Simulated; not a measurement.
Take BN in the zinc blende structure (space group F-43m, No. 216; a = 3.6057 Å) as the base. Axes: x, y, z lie along the cube axes.

Method: Kohn–Sham DFT with the PBEsol functional, run with PAW and 420 eV plane waves, without spin-orbit coupling.

For the base:

- Valley order: X along ⟨100⟩ 4.30 eV

Modification: the cell is stretched by 2.50 % along z with no lateral relaxation; the atoms relax in the strained cell.

Problem. Estimate the effect on the valley order and energy relative to the base.

Solution. The valley order (the lowest conduction-band minima on the path, energy above the VBM, named in the base's zone) changes from X along ⟨100⟩ 4.30 eV to X along [010] 4.05 eV; X along [001] 4.47 eV; the energy rises by 8.9 meV/atom.

The levels and masses belong to the bands next to the band gap. No phonon test of stability was made.
